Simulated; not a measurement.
**Magnetic orders in KCrF3**

Start from KCrF3 (space group P4/mmm, No. 123; ferromagnetic; a cell from a computed database, its experimental status unchecked).

```xyz
5
Lattice="4.0147 0.0000 0.0000 0.0000 4.0147 0.0000 0.0000 0.0000 4.5585" Properties=species:S:1:pos:R:3 pbc="T T T"
K      2.0073     2.0073     2.2793
Cr     0.0000     0.0000     0.0000
F      0.0000     0.0000     2.2793
F      0.0000     2.0073     0.0000
F      2.0073     0.0000     0.0000
```

Each order is relaxed in cell and atoms; arrows give the starting signs on the magnetic atoms.

Level of theory: PBEsol+U (U_eff on d states: Cr 3.70 eV)/PAW, scalar-relativistic without spin-orbit coupling.

Notes on the quantities. energy relative to the base: σ→0; gap character: in this cell's own zone, which can be folded.

```json
[
 {"change": "base", "band gap": "0.76 eV", "volume per atom": "14.69 Å³", "energy relative to the base": "0 meV/atom", "gap character": "indirect, A → Γ"},
 {"change": "non-magnetic", "band gap": "0.79 eV", "volume per atom": "13.44 Å³", "energy relative to the base": "?", "gap character": "indirect, A → Γ"},
 {"change": "↑↓ start, q = (0, 1/2, 1/2), 10 atoms", "band gap": "?", "volume per atom": "14.66 Å³", "energy relative to the base": "-3 meV/atom", "gap character": "indirect, R → Γ"},
 {"change": "↑↓ start, q = (1/2, 1/2, 0), 10 atoms", "band gap": "1.91 eV", "volume per atom": "14.70 Å³", "energy relative to the base": "-1 meV/atom", "gap character": "indirect, R → Γ"},
 {"change": "↑↓ start, q = (1/2, 1/2, 1/2), 10 atoms", "band gap": "2.54 eV", "volume per atom": "14.66 Å³", "energy relative to the base": "-3 meV/atom", "gap character": "?"}
]
```

### Question
Complete the table.

### Answer

- non-magnetic, energy relative to the base: +0.620 eV/atom
- ↑↓ start, q = (0, 1/2, 1/2), 10 atoms, band gap: 2.04 eV
- ↑↓ start, q = (1/2, 1/2, 1/2), 10 atoms, gap character: indirect, N → Γ

Other magnetic orders, which the real material may have, were not ruled out. No phonon test of stability was made. Spin-polarised in the final run: base, ↑↓ start, q = (0, 1/2, 1/2), 10 atoms, ↑↓ start, q = (1/2, 1/2, 0), 10 atoms and ↑↓ start, q = (1/2, 1/2, 1/2), 10 atoms; the other runs are not. The U values are a database's picks, fitted on other projectors than the ortho-atomic ones used here. k-point labels follow each cell's own Brillouin zone.
